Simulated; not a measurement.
**A computed series for RbBr: pressure series**

Consider RbBr in the rock salt structure (space group Fm-3m, No. 225).

```
RbBr
1.0
    0.00000     3.42164     3.42164
    3.42164     0.00000     3.42164
    3.42164     3.42164     0.00000
Rb Br
1 1
Direct
  0.00000   0.00000   0.00000
  0.50000   0.50000   0.50000
```

Cell and atoms are relaxed at each pressure.

Method: PBEsol, spin-orbit coupling left out.

Candidates:
(a) pressure 5 GPa
(b) pressure 3 GPa
(c) pressure 0.3 GPa

Base values:

- Band gap = 4.22 eV

Question: Order them by band gap, lowest first.

Answer: (c) pressure 0.3 GPa (4.27 eV), (b) pressure 3 GPa (4.60 eV), (a) pressure 5 GPa (4.78 eV)

Load acts through the strain it causes; cell and atoms are relaxed under it. Stability against distortions was not tested. The rock salt structure is kept throughout. Real RbBr changes to the CsCl structure well below 3 GPa, so (a) and (b) describe a hypothetical compressed rock salt phase.
